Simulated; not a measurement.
MgSe: response to strain

Consider MgSe in the rock salt structure (space group Fm-3m, No. 225).

```
CELL_PARAMETERS angstrom
      0.00000     2.73618     2.73618
      2.73618     0.00000     2.73618
      2.73618     2.73618     0.00000
ATOMIC_POSITIONS crystal
  Mg 0.00000 0.00000 0.00000
  Se 0.50000 0.50000 0.50000
```

Strains are applied to the cell and any free atomic positions relax.

Computed with r2SCAN, spin-orbit coupling left out.

Candidates:
(a) isotropic strain +3.00 %
(b) isotropic strain +0.50 %
(c) isotropic strain +1.50 %
(d) isotropic strain +1.00 %
(e) isotropic strain +2.00 %

Notes on the quantities. energy relative to the base: free energy F.

Question: Order them by energy relative to the base, highest first.

Answer: (a) isotropic strain +3.00 % (+31 meV/atom), (e) isotropic strain +2.00 % (+14 meV/atom), (c) isotropic strain +1.50 % (+8.2 meV/atom), (d) isotropic strain +1.00 % (+3.7 meV/atom), (b) isotropic strain +0.50 % (+1.0 meV/atom)

Whether these cells are dynamically stable was not tested.
